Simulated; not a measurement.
# A computed series for Ba2HfO4: pressure series

Start from Ba$_{2}$HfO$_{4}$ (space group I4/mmm, No. 139; a = 4.173 Å, c = 13.431 Å; a cell from a computed database, its experimental status unchecked).

Cell and atoms are relaxed at each pressure.

Levels (PAW, earlier PAW set): PBE-D3(BJ) (420 eV, no spin-orbit coupling); r2SCAN+rVV10 (500 eV, no spin-orbit coupling).

The base cell above is that of PBE-D3(BJ); each level relaxes its own structures.

| case | shift of the gap caused by the change, PBE-D3(BJ) | shift of the gap caused by the change, r2SCAN+rVV10 |
|---|---|---|
| pressure −2 GPa | +0.01 eV | +0.01 eV |
| pressure −1 GPa | +0.01 eV | … |
| pressure 0.3 GPa | 0.00 eV | 0.00 eV |
| pressure 0.7 GPa | 0.00 eV | 0.00 eV |
| pressure 1.5 GPa | -0.01 eV | … |
| pressure 3 GPa | -0.02 eV | -0.02 eV |
| pressure 5 GPa | -0.03 eV | … |
| pressure 7.5 GPa | -0.05 eV | -0.05 eV |
| pressure 10 GPa | -0.07 eV | … |

Some entries are withheld; estimate them.


- pressure −1 GPa, shift of the gap caused by the change, r2SCAN+rVV10: +0.01 eV
- pressure 1.5 GPa, shift of the gap caused by the change, r2SCAN+rVV10: -0.01 eV
- pressure 5 GPa, shift of the gap caused by the change, r2SCAN+rVV10: -0.03 eV
- pressure 10 GPa, shift of the gap caused by the change, r2SCAN+rVV10: -0.07 eV

The two levels differ by at most about 0.02 eV. They put the cases in the same order.

Spin-orbit coupling, missing from the scalar runs, can matter with Hf. Load acts through the strain it causes; cell and atoms are relaxed under it. Stability against distortions was not tested. No other phases were tried under pressure.
